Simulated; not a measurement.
System: Mg-vacancy pair (Mg on one host Hf site, one Hf site vacant) in monoclinic HfO2 (charge state -6). Method: PBE, PAW (plane waves to 420 eV).

The input:

Input:
```yaml
crystal:
  lattice:
    - [10.32304913, 0.0, 0.0]
    - [0.0, 10.42401755, 0.0]
    - [-1.79660099, 0.0, 10.55307174]
  atoms:
    - { symbol: Hf, position: [0.1400339, 0.2298823, 0.8559306] }
    - { symbol: Hf, position: [0.1399907, 0.7314772, 0.3542357] }
    - { symbol: Hf, position: [0.1375603, 0.7273803, 0.8521357] }
    - { symbol: Hf, position: [0.6391939, 0.2293799, 0.3527732] }
    - { symbol: Hf, position: [0.636791, 0.2286384, 0.8510893] }
    - { symbol: Hf, position: [0.6334164, 0.7284108, 0.3534753] }
    - { symbol: Hf, position: [0.636762, 0.7289355, 0.8534573] }
    - { symbol: Hf, position: [0.3568248, 0.2688534, 0.1467213] }
    - { symbol: Hf, position: [0.358117, 0.2712255, 0.6445299] }
    - { symbol: Hf, position: [0.3594143, 0.7747017, 0.1479637] }
    - { symbol: Hf, position: [0.3621375, 0.7736574, 0.6467289] }
    - { symbol: Hf, position: [0.8617489, 0.2688345, 0.1431782] }
    - { symbol: Hf, position: [0.8626643, 0.2720901, 0.6469294] }
    - { symbol: Hf, position: [0.8612794, 0.7715026, 0.1479796] }
    - { symbol: Hf, position: [0.8625996, 0.77307, 0.6479817] }
    - { symbol: Hf, position: [0.3581715, 0.4753669, 0.3955468] }
    - { symbol: Hf, position: [0.3622854, 0.4770078, 0.8988225] }
    - { symbol: Hf, position: [0.35565, 0.9854593, 0.3949326] }
    - { symbol: Hf, position: [0.3589221, 0.9793434, 0.8976534] }
    - { symbol: Hf, position: [0.862912, 0.4843715, 0.4023404] }
    - { symbol: Hf, position: [0.8622432, 0.4788892, 0.8968989] }
    - { symbol: Hf, position: [0.8577691, 0.977733, 0.3957118] }
    - { symbol: Hf, position: [0.862021, 0.9790292, 0.8991703] }
    - { symbol: Mg, position: [0.1432448, 0.0064513, 0.0977871] }
    - { symbol: Hf, position: [0.1406126, 0.0241768, 0.6015236] }
    - { symbol: Hf, position: [0.1396281, 0.523947, 0.1048295] }
    - { symbol: Hf, position: [0.1424244, 0.519921, 0.6037993] }
    - { symbol: Hf, position: [0.6360535, 0.0210339, 0.1019906] }
    - { symbol: Hf, position: [0.6358165, 0.0206829, 0.6019091] }
    - { symbol: Hf, position: [0.6362714, 0.5219571, 0.1034153] }
    - { symbol: Hf, position: [0.6371962, 0.5218925, 0.603747] }
    - { symbol: O, position: [0.0348809, 0.0837312, 0.4197173] }
    - { symbol: O, position: [0.0279471, 0.0955354, 0.9298432] }
    - { symbol: O, position: [0.0366424, 0.5843217, 0.4242175] }
    - { symbol: O, position: [0.033612, 0.5861424, 0.9238646] }
    - { symbol: O, position: [0.5351539, 0.085414, 0.4232307] }
    - { symbol: O, position: [0.5332822, 0.0857447, 0.9230445] }
    - { symbol: O, position: [0.5332853, 0.5843842, 0.4246654] }
    - { symbol: O, position: [0.5344037, 0.5855972, 0.9251209] }
    - { symbol: O, position: [0.4670733, 0.4113366, 0.0741166] }
    - { symbol: O, position: [0.473438, 0.4072412, 0.5747131] }
    - { symbol: O, position: [0.4647555, 0.9160039, 0.075951] }
    - { symbol: O, position: [0.4660705, 0.9115577, 0.5731505] }
    - { symbol: O, position: [0.9694763, 0.4109274, 0.0779186] }
    - { symbol: O, position: [0.9670892, 0.4162867, 0.5776265] }
    - { symbol: O, position: [0.9601364, 0.9162326, 0.0772717] }
    - { symbol: O, position: [0.9648261, 0.9166865, 0.5749334] }
    - { symbol: O, position: [0.467589, 0.3335101, 0.3271998] }
    - { symbol: O, position: [0.4655467, 0.3363919, 0.8233662] }
    - { symbol: O, position: [0.4656252, 0.8395048, 0.3255551] }
    - { symbol: O, position: [0.4655843, 0.837101, 0.8256338] }
    - { symbol: O, position: [0.9470429, 0.3368467, 0.3306576] }
    - { symbol: O, position: [0.9653473, 0.3366489, 0.8252875] }
    - { symbol: O, position: [0.9633247, 0.8338211, 0.3276658] }
    - { symbol: O, position: [0.9677692, 0.839618, 0.8264011] }
    - { symbol: O, position: [0.0263652, 0.1500618, 0.1614208] }
    - { symbol: O, position: [0.033674, 0.1638372, 0.6737965] }
    - { symbol: O, position: [0.0338266, 0.6657243, 0.1746289] }
    - { symbol: O, position: [0.0341979, 0.6669691, 0.6735755] }
    - { symbol: O, position: [0.5370267, 0.1666269, 0.173473] }
    - { symbol: O, position: [0.534971, 0.1635144, 0.6740708] }
    - { symbol: O, position: [0.5322512, 0.6646803, 0.1750008] }
    - { symbol: O, position: [0.5331344, 0.6631659, 0.6749206] }
    - { symbol: O, position: [0.2402526, 0.3756674, 0.5055521] }
    - { symbol: O, position: [0.2235779, 0.3708527, 0.9867909] }
    - { symbol: O, position: [0.2218951, 0.8738804, 0.4861793] }
    - { symbol: O, position: [0.2275727, 0.8674365, 0.9849765] }
    - { symbol: O, position: [0.7271492, 0.3716258, 0.4866802] }
    - { symbol: O, position: [0.7276854, 0.3711042, 0.9862114] }
    - { symbol: O, position: [0.7242583, 0.8707681, 0.4870374] }
    - { symbol: O, position: [0.7232863, 0.8715591, 0.9863506] }
    - { symbol: O, position: [0.2773776, 0.1289655, 0.0076697] }
    - { symbol: O, position: [0.2860457, 0.1190501, 0.5259882] }
    - { symbol: O, position: [0.2753157, 0.625807, 0.0153122] }
    - { symbol: O, position: [0.2751455, 0.6340192, 0.5138339] }
    - { symbol: O, position: [0.7705781, 0.1275317, 0.0118559] }
    - { symbol: O, position: [0.77495, 0.1274495, 0.512494] }
    - { symbol: O, position: [0.7747572, 0.62727, 0.0155088] }
    - { symbol: O, position: [0.7746022, 0.6289854, 0.5160514] }
    - { symbol: O, position: [0.2860992, 0.1157975, 0.2530389] }
    - { symbol: O, position: [0.2726139, 0.1230309, 0.763932] }
    - { symbol: O, position: [0.2744554, 0.6269247, 0.2661626] }
    - { symbol: O, position: [0.2744915, 0.6213133, 0.7643234] }
    - { symbol: O, position: [0.7742347, 0.1200255, 0.2618598] }
    - { symbol: O, position: [0.7755708, 0.1232452, 0.7633377] }
    - { symbol: O, position: [0.7722277, 0.6209915, 0.2652457] }
    - { symbol: O, position: [0.7749536, 0.6227221, 0.7655228] }
    - { symbol: O, position: [0.2473428, 0.3957441, 0.2369114] }
    - { symbol: O, position: [0.2239379, 0.3771261, 0.7416653] }
    - { symbol: O, position: [0.2265543, 0.8779613, 0.2402481] }
    - { symbol: O, position: [0.2247044, 0.8802628, 0.7347367] }
    - { symbol: O, position: [0.7214771, 0.3753663, 0.2336454] }
    - { symbol: O, position: [0.7266696, 0.3789382, 0.736762] }
    - { symbol: O, position: [0.7234411, 0.8780977, 0.2358191] }
    - { symbol: O, position: [0.7250757, 0.8788166, 0.736853] }
  symmetry: { detect: false }
basis:
  ecutwfc: 420
  ecutrho_ratio: 4
  xc_grid: 2
kpoints:
  mp_grid: { grid: [1, 1, 1] }
hamiltonian:
  xc: pbe
  dispersion: none
  pseudopotentials: { kind: paw }
total_charge: -6
scf:
  occupations: { method: fermi_dirac, width: 0.01 }
  n_extra_bands: 37
  lower_state_search: "off"
relax:
  f_tol: 0.025
  max_steps: 70
  adjacent_minimum: "off"
  escape_saddle: false
output:
  forces: true
```

Output (shortened: later set-up and iteration lines, positions, band rows cut):

```
Relaxation: its limit of steps is 70 (relax.max_steps)
WARN dft: RAYON_NUM_THREADS=4 ignored (pool sized by the plan → 4); use --threads N
Pseudopotentials: kind: paw
Pseudopotential: Hf, paw, valence charge 26
Pseudopotential: Mg, paw, valence charge 10
Pseudopotential: O, paw, valence charge 6
Functional definition: PBE
Crystal: 95 atoms, lattice volume = 1135.591 Å³
Basis set: ecut = 420 eV, 22165 PW (Γ), exchange–correlation on 144×144×144 points (8 copies of the dense FFT grid, shifted against one another)
Bands: 627, of which v1, the nominal top of the filled ones, is band 590 counted from 1 (589 counted from 0)
Symmetry: 1 space group operations
k-points: 1
Initial density: superposition of atomic densities (neutral atoms scaled as one to the charged cell's electrons …
Initial wavefunctions: pseudopotential atomic-orbital guess
Eigensolver: davidson (1 slots, one band per worker (no LLC map))
Functional: x = pbe(κ = 0.804, μ = 0.2195149727645171), c = pbe(β = 0.06672455060314922)
SCF iter   1: F=—  HF=-509953.681421 eV  |F-HF|=—  |Δ(HF+E_count)|=         —  Δρ=3.01e-2  dr2=1.67e1  ethr=1.77e-3  ⟨swp⟩=6.0  Hψ=2487  notcnv=0  defer=22
all-band conjugate gradients solve this SCF's bands
preconditioner: auto → Resta (q_TF=auto, 2.746 Å⁻¹)
SCF iter   2: F=—  HF=-509949.648574 eV  |F-HF|=—  |Δ(HF+E_count)|=    4.03e0  Δρ=1.41e-2  dr2=2.66e0  ethr=1.41e-3  ⟨swp⟩=3.0  Hψ=1198  notcnv=0  defer=32
SCF iter   3: F=—  HF=-509948.746471 eV  |F-HF|=—  |Δ(HF+E_count)|=   9.02e-1  Δρ=5.44e-3  dr2=1.03e0  ethr=2.25e-4  ⟨swp⟩=2.0  Hψ=1378  notcnv=0  defer=32
SCF iter   4: F=—  HF=-509948.517987 eV  |F-HF|=—  |Δ(HF+E_count)|=   2.28e-1  Δρ=2.97e-3  dr2=9.57e-2  ethr=8.70e-5  ⟨swp⟩=2.0  Hψ=1381  notcnv=0  defer=32
SCF iter   5: F=—  HF=-509948.558554 eV  |F-HF|=—  |Δ(HF+E_count)|=   4.06e-2  Δρ=2.93e-3  dr2=1.36e-1  ethr=8.11e-6  ⟨swp⟩=3.0  Hψ=1784  notcnv=0  defer=32
SCF iter   6: F=—  HF=-509948.527716 eV  |F-HF|=—  |Δ(HF+E_count)|=   3.08e-2  Δρ=5.95e-4  dr2=1.20e-2  ethr=8.11e-6  ⟨swp⟩=3.0  Hψ=1163  notcnv=0  defer=32
SCF iter   7: F=—  HF=-509948.528510 eV  |F-HF|=—  |Δ(HF+E_count)|=   7.93e-4  Δρ=3.32e-4  dr2=1.42e-3  ethr=1.02e-6  ⟨swp⟩=2.0  Hψ=1347  notcnv=0  defer=32
SCF iter   8: F=—  HF=-509948.529078 eV  |F-HF|=—  |Δ(HF+E_count)|=   5.68e-4  Δρ=4.06e-4  dr2=2.74e-3  ethr=1.20e-7  ⟨swp⟩=3.0  Hψ=1588  notcnv=0  defer=32
SCF iter   9: F=—  HF=-509948.528723 eV  |F-HF|=—  |Δ(HF+E_count)|=   3.55e-4  Δρ=1.03e-4  dr2=2.04e-4  ethr=1.20e-7  ⟨swp⟩=3.0  Hψ=1002  notcnv=0  defer=32
SCF iter  10: F=—  HF=-509948.528731 eV  |F-HF|=—  |Δ(HF+E_count)|=   8.41e-6  Δρ=6.29e-5  dr2=4.49e-5  ethr=1.73e-8  ⟨swp⟩=3.0  Hψ=1162  notcnv=0  defer=32
SCF iter  11: F=-509948.528727 eV  HF=-509948.528728 eV  |F-HF|=9.97e-7  |Δ(HF+E_count)|=   3.69e-6  Δρ=2.00e-5  dr2=8.34e-6  ethr=1.32e-9  ⟨swp⟩=5.0  Hψ=2486  notcnv=0
SCF 1 converged in 11 iterations: F = -509948.528727 eV  dr2 = 8.34e-6
relax step   1: F+E_penalty+E_count = -509948.52872655 eV  Δ(F+E_penalty+E_count) = +0.000e0 eV  max|allowed force component| = 5.232e0 eV/Å  Δτ_max = 0.0000 Å  (11 SCF iters, dr2 threshold 1.56e-5 eV, accepted)
density extrapolation: transplant  |δρ|_rms = 5.962e-2 e/Å³  SAD shift = 3.958e-1 e/Å³
SCF 2 converged in 8 iterations: F = -509952.391916 eV  dr2 = 1.12e-5
relax step   2: F+E_penalty+E_count = -509952.39191641 eV  Δ(F+E_penalty+E_count) = -3.863e0 eV  max|allowed force component| = 1.073e0 eV/Å  Δτ_max = 0.1967 Å  (8 SCF iters, dr2 threshold 1.00e-4 eV, accepted)
density extrapolation: transplant  |δρ|_rms = 5.961e-2 e/Å³  SAD shift = 1.221e-1 e/Å³
SCF 3 converged in 6 iterations: F = -509952.813058 eV  dr2 = 1.69e-5
relax step   3: F+E_penalty+E_count = -509952.81305827 eV  Δ(F+E_penalty+E_count) = -4.211e-1 eV  max|allowed force component| = 5.677e-1 eV/Å  Δτ_max = 0.0751 Å  (6 SCF iters, dr2 threshold 7.20e-5 eV, accepted)
density extrapolation: transplant  |δρ|_rms = 5.959e-2 e/Å³  SAD shift = 1.812e-1 e/Å³
SCF 4 converged in 7 iterations: F = -509952.999697 eV  dr2 = 7.40e-6
relax step   4: F+E_penalty+E_count = -509952.99969660 eV  Δ(F+E_penalty+E_count) = -1.866e-1 eV  max|allowed force component| = 2.111e-1 eV/Å  Δτ_max = 0.2000 Å  (7 SCF iters, dr2 threshold 2.01e-5 eV, accepted)
density extrapolation: transplant  |δρ|_rms = 5.956e-2 e/Å³  SAD shift = 2.680e-2 e/Å³
SCF 5 converged in 6 iterations: F = -509953.019320 eV  dr2 = 9.71e-7
relax step   5: F+E_penalty+E_count = -509953.01931996 eV  Δ(F+E_penalty+E_count) = -1.962e-2 eV  max|allowed force component| = 1.052e-1 eV/Å  Δτ_max = 0.0223 Å  (6 SCF iters, dr2 threshold 6.16e-6 eV, accepted)
density extrapolation: transplant  |δρ|_rms = 5.955e-2 e/Å³  SAD shift = 3.696e-2 e/Å³
SCF 6 converged in 6 iterations: F = -509953.023833 eV  dr2 = 5.66e-7
relax step   6: F+E_penalty+E_count = -509953.02383328 eV  Δ(F+E_penalty+E_count) = -4.513e-3 eV  max|allowed force component| = 9.364e-2 eV/Å  Δτ_max = 0.0354 Å  (6 SCF iters, dr2 threshold 1.53e-6 eV, accepted)
density extrapolation: transplant  |δρ|_rms = 5.955e-2 e/Å³  SAD shift = 5.764e-2 e/Å³
SCF 7 converged in 7 iterations: F = -509953.027886 eV  dr2 = 5.41e-7
relax step   7: F+E_penalty+E_count = -509953.02788570 eV  Δ(F+E_penalty+E_count) = -4.052e-3 eV  max|allowed force component| = 9.262e-2 eV/Å  Δτ_max = 0.0680 Å  (7 SCF iters, dr2 threshold 2.18e-6 eV, accepted)
density extrapolation: transplant  |δρ|_rms = 5.953e-2 e/Å³  SAD shift = 3.783e-2 e/Å³
SCF 8 converged in 6 iterations: F = -509953.030616 eV  dr2 = 1.16e-6
relax step   8: F+E_penalty+E_count = -509953.03061624 eV  Δ(F+E_penalty+E_count) = -2.731e-3 eV  max|allowed force component| = 5.310e-2 eV/Å  Δτ_max = 0.0231 Å  (6 SCF iters, dr2 threshold 6.80e-6 eV, accepted)
density extrapolation: transplant  |δρ|_rms = 5.954e-2 e/Å³  SAD shift = 2.848e-2 e/Å³
SCF 9 converged in 6 iterations: F = -509953.030310 eV  dr2 = 2.37e-7
relax step   9: F+E_penalty+E_count = -509953.03030999 eV  Δ(F+E_penalty+E_count) = +3.062e-4 eV  max|allowed force component| = 1.258e-1 eV/Å  Δτ_max = 0.0276 Å  (6 SCF iters, dr2 threshold 9.26e-7 eV, rejected (line search))
density extrapolation: transplant  |δρ|_rms = 5.954e-2 e/Å³  SAD shift = 2.065e-2 e/Å³
SCF 10 converged in 7 iterations: F = -509953.031920 eV  dr2 = 2.41e-8
relax step  10: F+E_penalty+E_count = -509953.03191951 eV  Δ(F+E_penalty+E_count) = -1.303e-3 eV  max|allowed force component| = 2.224e-2 eV/Å  Δτ_max = 0.0096 Å  (7 SCF iters, accepted)
SCF converged after 7 iterations
Free energy (F): -509953.031920 eV
Harris-Foulkes:  -509953.031920 eV  (|F-HF|=5.12e-9)
Internal energy: -509953.031920 eV  (E = F + TS)
E sigma→0 (E₀):  -509953.031920 eV
Fermi energy:    15.163030 eV
--- Per-component energies (eV) ---
  E_band       = -1433.462038
  E_kinetic    = 24034.025221
  E_local      = -197276.870744  (includes V_loc(G=0)·N_el)
  E_nonlocal   = -34108.133657
  E_hartree    = 89822.413831
  E_xc         = -13813.222051
  E_vxc        = -14129.340398  (∫ρ·V_xc dr)
  E_paw        = -218245.335609  (= ΣΔE_a)
  E_vpaw       = 40401.864065  (= ΣTr[D̂ρ^β])
  E_aug_tail   = 0.159209  (compensation charges beyond the density's cutoff)
  E_ewald      = -160366.068119
  E_smearing   = -0.000000  (= −TS)
  E_closure    = -0.000000  (closes the sum)
  E_deformation_potential = -131.418111  (in the stress; not in F)
  Σ components = -509953.031920   (vs F -509953.031920, Δ=0.00e0)
  [band-id]    e_kinetic+e_local+e_nonlocal+2·e_hartree+e_vxc+e_vpaw+e_augmentation_tail = -1433.468641   (vs E_band -1433.462038, Δ=-6.60e-3)
--- Forces (eV/Å), atoms counted from 1 ---
  atom   1  Hf    -0.00134394     0.00337896    -0.01585183
  atom   2  Hf     0.00033482    -0.00066925    -0.00502091
  atom   3  Hf     0.00013753     0.00063580    -0.00000223
  atom   4  Hf    -0.00585527     0.00545317     0.00108556
  atom   5  Hf    -0.00208055     0.00163413    -0.00553071
  atom   6  Hf     0.00239428    -0.00037912     0.00268286
  atom   7  Hf     0.00218822    -0.00021034     0.00139597
  atom   8  Hf     0.00418694     0.01108616     0.00555373
  atom   9  Hf     0.00187921     0.00067850     0.00107042
  atom  10  Hf    -0.00922621     0.00271874    -0.00051730
  atom  11  Hf     0.00034854    -0.00395274     0.00608333
  atom  12  Hf    -0.01244518     0.00431974     0.00143107
  atom  13  Hf    -0.00372083    -0.00096768    -0.00156934
  atom  14  Hf     0.00124188     0.00311678    -0.00733586
  atom  15  Hf     0.00162644    -0.00291779     0.00208402
  atom  16  Hf     0.00293082     0.00064503     0.00096078
  atom  17  Hf     0.00375452     0.00087826    -0.00244242
  atom  18  Hf    -0.00011119    -0.01100034     0.00422577
  atom  19  Hf    -0.00112097    -0.01469039    -0.00651113
  atom  20  Hf    -0.00503080     0.00759356     0.00297744
  atom  21  Hf    -0.00092573     0.00765771    -0.00292547
  atom  22  Hf    -0.00120860    -0.00458926     0.00212608
  atom  23  Hf    -0.00006344    -0.01498741     0.00560243
  atom  24  Mg     0.00092004    -0.01038325     0.00251792
  atom  25  Hf    -0.00070968    -0.00043915     0.00513410
  atom  26  Hf     0.00696909     0.00923202     0.00265354
  atom  27  Hf    -0.00055134     0.00612802     0.00076566
  atom  28  Hf    -0.00259992    -0.01023273    -0.00194160
  atom  29  Hf     0.00477786     0.00049054    -0.00014293
  atom  30  Hf     0.00063875     0.00220486    -0.00212158
  atom  31  Hf     0.00074042     0.00224741    -0.00039853
  atom  32  O     -0.00060880    -0.00196174    -0.00088174
  atom  33  O      0.00865518     0.00806476     0.01014243
  atom  34  O      0.00055022    -0.00369363    -0.00029941
  atom  35  O     -0.00043693    -0.00390987     0.00052321
  atom  36  O     -0.00276627    -0.00054378     0.00020552
  atom  37  O      0.00431842     0.00401692     0.00137859
  atom  38  O     -0.00225151    -0.00183891     0.00078150
  atom  39  O     -0.00414678    -0.00393475     0.00025781
  atom  40  O      0.00354207     0.00491305    -0.00319836
  atom  41  O     -0.00139614    -0.00111179     0.00012362
  atom  42  O     -0.00122601     0.00467118     0.00210218
  atom  43  O     -0.00293046     0.00335645    -0.00683652
  atom  44  O     -0.00328456    -0.00317474     0.00003339
  atom  45  O      0.00108366    -0.00308622    -0.00131055
  atom  46  O      0.00044267     0.00394162     0.00385403
  atom  47  O      0.00589644     0.00386308    -0.00123804
  atom  48  O      0.00248752    -0.00028001     0.00356021
  atom  49  O     -0.00067195    -0.00039650     0.00011419
  atom  50  O     -0.00033532     0.00045620     0.00153322
  atom  51  O     -0.00188341     0.00010184    -0.00256040
  atom  52  O     -0.00067431    -0.00030067    -0.00217773
  atom  53  O      0.00312842     0.00029579     0.00187878
  atom  54  O      0.00318274     0.00145871     0.00156411
  atom  55  O      0.00197193    -0.00022022    -0.00190267
  atom  56  O      0.01312760    -0.00738170    -0.00683796
  atom  57  O      0.00302537     0.00272482    -0.00160583
  atom  58  O     -0.00188783     0.00073910     0.00101706
  atom  59  O      0.00073838     0.00095081    -0.00260284
  atom  60  O      0.00365646    -0.00181081     0.00212764
  atom  61  O     -0.00076177     0.00020169    -0.00050363
  atom  62  O     -0.00128009    -0.00140395     0.00051355
  atom  63  O     -0.00081216    -0.00176566    -0.00078329
  atom  64  O     -0.00167136    -0.00187714     0.00104494
  atom  65  O     -0.00621489    -0.00094567     0.00072756
  atom  66  O      0.00144279     0.00145998    -0.00165788
  atom  67  O      0.00730221    -0.00040560    -0.00839596
  atom  68  O      0.00254322    -0.00218486     0.00121872
  atom  69  O     -0.00130200    -0.00135486     0.00386599
  atom  70  O     -0.00100587    -0.00039015     0.00052688
  atom  71  O     -0.00227690     0.00397517    -0.00268521
  atom  72  O     -0.01051597    -0.00429969     0.02223923
  atom  73  O     -0.00006708     0.00089697    -0.00120795
  atom  74  O     -0.00224056    -0.00271501     0.00012438
  atom  75  O      0.00125398    -0.00049548     0.00175646
  atom  76  O      0.00140397     0.00342182     0.00044775
  atom  77  O      0.00001853     0.00036851    -0.00201223
  atom  78  O      0.00177346     0.00043352    -0.00278073
  atom  79  O     -0.00088388     0.00038940    -0.00088097
  atom  80  O     -0.00423118     0.01175491    -0.02199362
  atom  81  O     -0.00238225     0.00375365    -0.00139303
  atom  82  O      0.00026488    -0.00629319     0.00342722
  atom  83  O      0.00296037     0.00206097    -0.00315380
  atom  84  O     -0.00104587    -0.00104875    -0.00098976
  atom  85  O     -0.00253517    -0.00267316     0.00117963
  atom  86  O      0.00189607     0.00018464     0.00331891
  atom  87  O     -0.00167692    -0.00057434     0.00146920
  atom  88  O     -0.00042643     0.00229334    -0.00014364
  atom  89  O     -0.00232653    -0.00266322     0.00157601
  atom  90  O     -0.00074251    -0.00695099     0.00962334
  atom  91  O      0.00217471    -0.00079133    -0.00079149
  atom  92  O      0.00262256    -0.00138664    -0.00246732
  atom  93  O      0.00036181    -0.00355288     0.00133313
  atom  94  O     -0.00015849     0.00538542     0.00224718
  atom  95  O     -0.00094006     0.00657900    -0.00059204
  max |Σ_I F_I| component: 9.69e-5 eV/Å
--- Band table ---
  band table: none
--- Relaxed structure (10 steps of the walk, 9 accepted, 0 SCFs on fresh bases) ---
  F+E_penalty+E_count = -509953.03191951 eV   max|allowed force component| = 2.224e-2 eV/Å
```
